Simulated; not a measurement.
System: interstitial H in rhombohedral LaAlO3 (charge state +1). Level of theory: PBE, PAW (plane waves to 420 eV).

Cell of 120 host sites held at the relaxed PBE lattice; the Γ point alone; Fermi-Dirac width 0.01 eV, spin-restricted; finite-size errors left in. No zero-point or tunnelling terms. Spin-orbit coupling is left out. The charge state is imposed; whether it is stable for some Fermi level was not computed. Sites that were not tried may lie lower.

Barriers: single points on a 2×2×2 k-point mesh shifted by half a step along c at the bands' geometries.

Relaxed starting cell (atoms counted from 1):

```
CELL_PARAMETERS angstrom
     10.82645     0.00000     0.00000
     -5.41323     9.37598     0.00000
      0.00000     0.00000    13.19325
ATOMIC_POSITIONS crystal
  La 0.16633 0.33060 0.41811
  La 0.16763 0.83393 0.41750
  La 0.66646 0.33083 0.41874
  La 0.66738 0.83442 0.41779
  La 0.16422 0.33438 0.91401
  La 0.16624 0.83400 0.91411
  La 0.66757 0.33409 0.91583
  La 0.66693 0.83586 0.91531
  Al 0.14950 0.32223 0.17059
  Al 0.16573 0.83313 0.16706
  Al 0.66645 0.33361 0.16621
  Al 0.66457 0.83185 0.16627
  Al 0.99873 0.00030 0.99986
  Al 0.00005 0.49952 0.00003
  Al 0.50012 0.00156 0.99861
  Al 0.50755 0.50461 0.99636
  O  0.05462 0.16319 0.08622
  O  0.06285 0.66584 0.08433
  O  0.56280 0.16583 0.08419
  O  0.55417 0.65978 0.08765
  O  0.10492 0.43549 0.08258
  O  0.10010 0.93593 0.08474
  O  0.60591 0.43832 0.08165
  O  0.59884 0.93333 0.08241
  O  0.27179 0.00023 0.24884
  O  0.28344 0.50092 0.23797
  O  0.77349 0.00414 0.24591
  O  0.76918 0.50171 0.24922
  O  0.99922 0.27661 0.25470
  O  0.00231 0.76993 0.25191
  O  0.49853 0.27106 0.24924
  O  0.50449 0.77596 0.25361
  O  0.22409 0.22591 0.24876
  O  0.23243 0.72906 0.24745
  O  0.72823 0.23079 0.25135
  O  0.73440 0.73413 0.25107
  O  0.33319 0.39278 0.07946
  O  0.33081 0.89987 0.08089
  O  0.83350 0.39485 0.08335
  O  0.82745 0.89049 0.07934
  La 0.99975 0.00032 0.74965
  La 0.99945 0.49950 0.74914
  La 0.49936 0.00022 0.74906
  La 0.49924 0.49990 0.74941
  La 0.99644 0.99541 0.25069
  La 0.99816 0.50274 0.25010
  La 0.50108 0.00079 0.25182
  La 0.51484 0.50386 0.25935
  Al 0.00016 0.99978 0.50015
  Al 0.00039 0.49930 0.49922
  Al 0.49943 0.99942 0.50016
  Al 0.50005 0.49992 0.50136
  Al 0.33187 0.16587 0.33287
  Al 0.33543 0.66604 0.33118
  Al 0.83204 0.16657 0.33382
  Al 0.83643 0.66780 0.33470
  O  0.39542 0.33224 0.41708
  O  0.39186 0.82958 0.41901
  O  0.89110 0.32957 0.42046
  O  0.89564 0.83153 0.41874
  O  0.43682 0.10271 0.41582
  O  0.43740 0.60196 0.41518
  O  0.93588 0.10184 0.41572
  O  0.93806 0.60240 0.41581
  O  0.10574 0.16861 0.58147
  O  0.10857 0.66900 0.57916
  O  0.60665 0.16885 0.58122
  O  0.60544 0.66829 0.58176
  O  0.33473 0.43893 0.58438
  O  0.33521 0.94104 0.58508
  O  0.83562 0.44114 0.58550
  O  0.83452 0.93965 0.58425
  O  0.06430 0.39745 0.58266
  O  0.06348 0.89687 0.58387
  O  0.56305 0.39661 0.58352
  O  0.56282 0.89667 0.58344
  O  0.16588 0.06117 0.41584
  O  0.16485 0.55533 0.40978
  O  0.66391 0.05891 0.41474
  O  0.66686 0.56151 0.41636
  La 0.33280 0.15863 0.08439
  La 0.33197 0.67676 0.08026
  La 0.82756 0.16421 0.08244
  La 0.83484 0.66722 0.08196
  La 0.33352 0.16696 0.58388
  La 0.33420 0.66703 0.58279
  La 0.83385 0.16715 0.58357
  La 0.83387 0.66742 0.58394
  Al 0.33343 0.16805 0.83398
  Al 0.33336 0.66670 0.83256
  Al 0.83286 0.16691 0.83270
  Al 0.83411 0.66766 0.83264
  Al 0.16675 0.33368 0.66631
  Al 0.16695 0.83340 0.66613
  Al 0.66669 0.33387 0.66694
  Al 0.66677 0.83366 0.66656
  O  0.22634 0.99823 0.75262
  O  0.22738 0.49848 0.75125
  O  0.72713 0.99882 0.75121
  O  0.72634 0.49861 0.75221
  O  0.26961 0.27009 0.75006
  O  0.27014 0.76998 0.74896
  O  0.76968 0.27010 0.74970
  O  0.77131 0.77099 0.74904
  O  0.44065 0.33713 0.91552
  O  0.43732 0.83541 0.91478
  O  0.93799 0.33511 0.91473
  O  0.94183 0.83682 0.91363
  O  0.16936 0.10908 0.92052
  O  0.16786 0.60599 0.91758
  O  0.66788 0.10554 0.91783
  O  0.67087 0.61075 0.91783
  O  0.39693 0.06521 0.91682
  O  0.39667 0.56351 0.91687
  O  0.89656 0.06398 0.91603
  O  0.89628 0.56410 0.91740
  O  0.99884 0.22845 0.74853
  O  0.99868 0.72576 0.74755
  O  0.49813 0.22731 0.74843
  O  0.49895 0.72760 0.74876
  H  0.34647 0.46589 0.13067
```
Cell charge +1.

End state 1 differs by these moves (Å; atoms that move under 0.08 Å are left out):

| atom | element | Δx | Δy | Δz |
|---|---|---|---|---|
| 5 | La | -0.07 | -0.11 | -0.09 |
| 9 | Al | 0.06 | 0.07 | -0.01 |
| 16 | Al | 0.09 | 0.01 | -0.01 |
| 20 | O | 0.06 | 0.04 | -0.05 |
| 21 | O | 0.06 | 0.03 | -0.05 |
| 26 | O | -0.14 | -0.01 | 0.15 |
| 29 | O | -0.02 | -0.03 | -0.08 |
| 32 | O | -0.04 | -0.04 | -0.06 |
| 37 | O | 0.00 | 0.00 | 0.10 |
| 48 | La | -0.13 | -0.01 | -0.09 |
| 78 | O | -0.01 | 0.06 | 0.11 |
| 82 | La | 0.02 | 0.01 | 0.08 |
| 110 | O | -0.06 | -0.01 | -0.06 |
| 112 | O | -0.04 | 0.00 | -0.08 |
| 114 | O | -0.08 | -0.12 | 0.15 |
| 120 | O | 0.05 | -0.04 | 0.11 |
| 121 | H | -0.22 | -0.12 | -1.25 |

Q: Predict the forward and backward barriers to end state 1 from PBE, PAW.

A: forward 0.20 eV, backward 0.20 eV; at the saddle point atom 121 has neighbours Al at 2.01; O at 0.96, O at 2.07, O at 2.13 Å. The check of the saddle point's order was inconclusive.

End state 2 differs by these moves (Å; atoms that move under 0.08 Å are left out):

```
atom  element     Δx     Δy     Δz
----  -------  -----  -----  -----
9          Al   0.14   0.12  -0.05
12         Al   0.14   0.12  -0.05
16         Al  -0.08  -0.03   0.07
20          O  -0.08   0.06   0.10
24          O   0.07   0.07   0.03
26          O  -0.08   0.06   0.10
31          O   0.06  -0.04   0.04
33          O   0.07   0.07   0.03
38          O   0.06  -0.04   0.04
45         La   0.06   0.07   0.00
47         La  -0.05   0.07  -0.04
48         La  -0.07  -0.13  -0.09
54         Al  -0.08  -0.03   0.07
81         La  -0.05   0.07  -0.04
82         La  -0.07  -0.13  -0.09
83         La   0.06   0.07   0.00
121         H   0.25   2.21   0.95
```

Q: Predict the forward and backward barriers to end state 2 from PBE, PAW.

A: forward 0.26 eV, backward 0.26 eV; at the saddle point atom 121 has neighbours Al at 1.85; O at 1.18, O at 1.28 Å. The check of the saddle point's order was inconclusive.
